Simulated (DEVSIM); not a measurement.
Device: Pd/Ta2O5/SiO2/p-Si capacitor, at 250 K.

```csv
layer (left to right),material,thickness (nm),Na (cm⁻³)
1,Ta2O5,2.00,-
2,SiO2,0.760,-
3,Si,360,2.5e18
```

Metal gate on the left, work function 5.2 eV. Fixed charge at the semiconductor interface 9.3e10 cm⁻² (in units of +e); no interface traps.

The device is made up for the run: typed textbook-type constants, with dimensions and the other settings drawn at random. Values at 300 K; Nc and Nv go as T^1.5, mobilities as T to minus their exponent, the gap by Varshni's rule with the affinity fixed.

```csv
parameter,Ta2O5,SiO2,Si
gap (eV),4.4,9,1.124
affinity (eV),3.3,0.9,4.05
permittivity,24,3.9,11.7
Nc (cm⁻³),-,-,2.86e19
Nv (cm⁻³),-,-,3.1e19
Varshni α (eV/K),-,-,0.000473
Varshni β (K),-,-,636
```

Simulated with DEVSIM: 1D Poisson equation in equilibrium, Boltzmann statistics, complete ionisation; no quantum confinement or tunnelling. Metal contacts follow the ideal Schottky-Mott rule: no Fermi-level pinning, no interface dipoles.

The substrate doping was swept, all else fixed.

```tsv
substrate doping (cm^-3)	flat-band voltage (V)	minimum of the low-frequency capacitance (μF/cm²)
1.2e17	0.12	0.110
2.5e17	0.11	0.154
5e17	0.09	0.209
1.2e18	0.07	0.309
2.5e18	0.06	0.420
5e18	0.04	0.553
```

From the first row to the last the flat-band voltage goes from 0.12 to 0.04. From the first row to the last the minimum of the low-frequency capacitance goes from 0.110 to 0.553.
